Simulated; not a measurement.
# What Zn → Zr does to ZnO

Take ZnO in the wurtzite structure (space group P6_3mc, No. 186; a = 3.230 Å, c = 5.215 Å) as the base.

Now apply this change: full substitution Zn → Zr; the structure is relaxed again.

Computed with an electronic-structure code, PBEsol, PAW, cutoff 420 eV, scalar-relativistic without spin-orbit coupling. Settings: 17×17×7 k-points, 0.05 eV Fermi–Dirac smearing, for the changed cell.

The volume per atom goes up by 2.71 Å³ (11.78 Å³ → 14.49 Å³) and the density goes up by 0.406 g/cm³, from 5.74 g/cm³ to 6.14 g/cm³. The lattice parameter a decreases by 0.0345 Å to 3.195 Å and the c/a ratio goes up by 0.4365 (1.615 → 2.051). The space group remains P6_3mc (No. 186) and the shortest interatomic distance increases by 0.049 Å, from 1.969 Å to 2.018 Å. The band gap goes from 0.70 eV to zero.

Stability against distortions was not tested. As relaxed here, ZrO is a hypothetical phase, not in the database extracts checked. All final runs are without spin polarisation. ZrO changed shape or symmetry markedly on relaxing and may have left the parent's structure type. A zero or small gap of ZrO can be the functional's error rather than a property of the material.
